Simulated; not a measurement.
Consider Au in the fcc (Cu type) structure (space group Fm-3m, No. 225; a = 4.158 Å; relaxed with 0.1 eV smearing). Axes: x, y, z lie along the cube axes.

Calculations: PBE, without spin-orbit coupling.

Before the change:

The pressure is 0.0 GPa and the shortest interatomic distance is 2.940 Å.

One thing is altered: uniaxial strain ε_yy = +0.91 %, all other strain components held at zero, atoms relaxed at fixed cell.

Task: What does the calculation give for the pressure after the change?

Result: The pressure (mean of the normal stresses, compression positive) goes from zero to -1.2 GPa.

Task: What happens to the energy relative to the base?

Result: The energy grows by 0.7 meV/atom.

Task: Predict the new shortest interatomic distance.

Result: The shortest interatomic distance remains 2.940 Å.

No phonon test of stability was made.
